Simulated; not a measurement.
Input and output of a self-consistent single point for MnZn3 (Pm-3m, 4 atoms in the cell) (unnamed code).

Method: LDA (PW92), default PAW files made with PBE (plane waves; the unnamed code).

```yaml
crystal:
  lattice:
    - [3.72623, 0.00000, 0.00000]
    - [0.00000, 3.72623, 0.00000]
    - [0.00000, 0.00000, 3.72623]
  atoms:
    - { symbol: Mn, position: [0.00000, 0.00000, 0.00000], spin: 4.0 }
    - { symbol: Zn, position: [0.00000, 0.50000, 0.50000] }
    - { symbol: Zn, position: [0.50000, 0.00000, 0.50000] }
    - { symbol: Zn, position: [0.50000, 0.50000, 0.00000] }
```
(The spins are starting values, not results.)

Reference input (self-consistent single point, DFT, PBEsol, plane waves, default PAW files made with PBE): kpoints.mp_grid.grid = 6 6 6; hamiltonian.xc = pbesol; hamiltonian.pseudopotentials = {kind: paw} (the program's default PAW files); magnetization.spin_polarized = true; scf.occupations.method = fermi_dirac; scf.occupations.width = 0.1 eV. This run's input differs from it in these lines:

Unnamed-code input:
```diff
@@ -14,3 +14,3 @@
 hamiltonian:
-  xc: pbesol
+  xc: lda
   pseudopotentials: { kind: paw }
```

The program printed (abridged):

```
SCF iter   1: F=—  HF=-13580.261970 eV  |F-HF|=—  |Δ(HF+E_count)|=         —  Δρ=7.20e-2 (↑7.06e-2 ↓7.20e-2)  dr2=3.44e0  dr2_m=1.55e0  M=2.434 μB ∫|m|=2.899 μB  β_m=0.30  ethr=3.10e-3  ⟨swp⟩=7.2  Hψ=5456  notcnv=0
Mixer restart at iter 1: flushing history
all-band conjugate gradients solve this SCF's bands
preconditioner: auto → Kerker (q_TF=auto, 2.722 Å⁻¹)
spin=Collinear: Kerker preconditioning applied to the charge; magnetization (m = ρ↑ − ρ↓) channel mixes plain (no charge-response kernel on spin).
   [... lines left out ...]
SCF iter  11: F=—  HF=-13580.029556 eV  |F-HF|=—  |Δ(HF+E_count)|=   4.01e-8  Δρ=5.88e-6 (↑5.88e-6 ↓4.86e-6)  dr2=4.62e-8  dr2_m=1.76e-10  M=2.077 μB ∫|m|=2.623 μB  β_m=0.89  ethr=2.71e-10  ⟨swp⟩=2.0  Hψ=1601  notcnv=0  defer=36
SCF iter  12: F=-13580.029556 eV  HF=-13580.029556 eV  |F-HF|=3.10e-8  |Δ(HF+E_count)|=   1.57e-9  Δρ=3.81e-6 (↑3.81e-6 ↓3.58e-6)  dr2=2.85e-8  dr2_m=2.41e-11  M=2.077 μB ∫|m|=2.623 μB  ethr=9.05e-11  ⟨swp⟩=7.5  Hψ=6408  notcnv=0
SCF 1 converged in 12 iterations: F = -13580.029556 eV  dr2 = 2.85e-8
Magnetization: 2.0770 μB (26.5385 up, 24.4615 down)
Absolute magnetization: 2.6245 μB (∫|ρ↑−ρ↓|, with the PAW one-centre terms)
Spin contamination: 0.1417 ħ² per cell (⟨S²⟩ above its minimum at these occupations)
Per-site moments (μB) at R_I (Å): [(2.261100180022715, 1.0868716567254173), (-0.053207629245648334, 1.0868716567254173), (-0.053207629245647516, 1.0868716567254173), (-0.05320762924564831, 1.0868716567254173)]
Free energy (F): -13580.029556 eV
Internal energy: -13579.955514 eV  (E = F + TS)
E sigma→0 (E₀):  -13579.992535 eV
Entropy (-TS):   -0.074042 eV (-18.511 meV/atom)
Fermi energy:    13.582884 eV
--- Forces (eV/Å), atoms counted from 1 ---
  atom   1  Mn    -0.00000000    -0.00000000    -0.00000000
   [... zero for the other atoms too ...]
--- Stress (GPa, compression-positive) ---
       -6.327260      -0.000000       0.000000
       -0.000000      -6.327260       0.000000
        0.000000       0.000000      -6.327260
  P = ⅓ Tr σ = -6.3273 GPa (-63.273 kbar)
  The stress holds the Pulay correction. Without it, at fixed plane waves, as pw.x and ABINIT print it: P = -6.3953 GPa
```

The run converged in 12 iterations. Against the reference run the pressure goes from 0.16 to -6.33 GPa and the size of the net moment goes from 0.58 to 0.52 μB/atom.

The starting cell comes from a database of computed structures (which also holds hypothetical and non-ambient phases and stackings), without a prior relaxation at this level. Its lattice was rescaled by a random factor within 2.5 % of one. With one magnetic atom in the cell only a parallel order is possible. With a pressure of about -6 GPa the cell is away from its equilibrium volume at this level. The unnamed code's pressure includes its estimate of the finite-basis (Pulay) stress.
